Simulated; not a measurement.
# A computed series for BeTe: response to strain

The parent structure is BeTe in the zinc blende structure (space group F-43m, No. 216; a = 5.664 Å). Axes: x, y, z lie along the cube axes.

Strains are applied to the cell and any free atomic positions relax.

Level of theory: PBE (PAW; 420 eV plane waves; no spin-orbit coupling).

Notes on the quantities. energy relative to the base: free energy F.

```csv
change,smallest direct gap,energy relative to the base,band gap,volume per atom
base,3.64 eV,0 meV/atom,2.03 eV,22.71 Å³
tensor shear ε_xy = +1.14 %,3.41 eV,+1.8 meV/atom,1.91 eV,22.70 Å³
tensor shear ε_xy = +0.29 %,3.59 eV,+0.1 meV/atom,2.00 eV,22.71 Å³
tensor shear ε_xy = +1.71 %,3.28 eV,+4.1 meV/atom,1.83 eV,22.70 Å³
tensor shear ε_xy = +1.43 %,3.34 eV,+2.9 meV/atom,1.87 eV,22.70 Å³
tensor shear ε_xy = +0.57 %,3.54 eV,+0.5 meV/atom,1.98 eV,22.71 Å³
tensor shear ε_xy = +2.00 %,3.21 eV,+5.6 meV/atom,1.78 eV,22.70 Å³
tensor shear ε_xy = +0.86 %,?,?,?,22.71 Å³
```

**Question.** Complete the table.

**Answer.** 
- tensor shear ε_xy = +0.86 %, smallest direct gap: 3.47 eV
- tensor shear ε_xy = +0.86 %, energy relative to the base: +1.0 meV/atom
- tensor shear ε_xy = +0.86 %, band gap: 1.94 eV

With Te present, leaving out spin-orbit coupling can change the band edges. No phonon test of stability was made.
